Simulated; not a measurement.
# Effect of uniaxial stress, 2 GPa compression along x on SiC

Take SiC in the wurtzite structure (space group P6_3mc, No. 186; a = 3.0760 Å, c = 5.0478 Å) as the base. Axes: x lies along a and z along c of the hexagonal cell.

Modification: uniaxial stress, 2 GPa compression along x, with the cell and atoms free to relax against it.

All numbers come from PBEsol (PAW; 420 eV plane waves; without spin-orbit coupling), earlier PAW set. Settings: 12×12×7 k-points, 0.05 eV Fermi–Dirac smearing.

| quantity | base | changed | shift |
|---|---|---|---|
| space group | P6_3mc (No. 186) | Cmc2_1 (No. 36) | – |
| shortest interatomic distance | 1.883 Å | 1.880 Å | -0.003 Å |
| energy relative to the base (free energy F) | 0 meV/atom | +0.3 meV/atom | +0.3 meV/atom |
| band gap | 2.13 eV | 2.08 eV | -0.043 eV |
| gap character | – | indirect, Γ → C₀ | – |
| electron mass | 0.26 mₑ along c, 0.43 mₑ across (at K) | 0.26 mₑ along z, 0.43 mₑ across (at C₀, close to the base's K) | – |
| hole mass | – | 0.31 mₑ along x, 2.5 mₑ along y, 1.6 mₑ along z (at Γ) | – |
| valence-band top at Γ (three highest levels, from the VBM) | 0.00, 0.00, -0.11 eV | 0.00, -0.04, -0.15 eV | – |
| strain response (xx, yy, zz) | – | (−0.42, +0.09, +0.04) % | – |
| secant Young's modulus along x | – | 480 GPa | – |
| mean lateral Poisson ratio | – | 0.15 | – |

Cost of the whole job for the changed cell (relaxation, final SCF and bands): very roughly 40 core-seconds.

Masses are band curvatures over ±0.01 Å⁻¹ around the edge. Stability under load was not tested beyond the relaxation. Labels are those of the standard path for the cell's own space group.
